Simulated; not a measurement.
Consider a (110) superlattice of 1 layers of GaSb and 11 of InSb (both in the zinc blende type), in-plane lattice that of InSb; the cell holds Ga1Sb12In11; the substrate's cell, relaxed on its own mesh, departs from cubic by 0.3 %.

Level of theory: PBE (plane waves to 420 eV, PAW). No spin–orbit coupling; with elements this heavy it can move edges by tenths of an eV. Its k-point mesh 7×5×1, Fermi–Dirac width 0.01 eV.

**Question.** Predict its period and gap.

**Answer.** The period is 27.95 Å and the in-plane lattice vector is 4.696 Å. The strain of bulk GaSb held on this lattice, in plane and along the normal comes out as +6.87 and +6.59 %, then -3.07 % and the PBE gap of the superlattice over the mesh and listed points off it is under 0.05 eV.
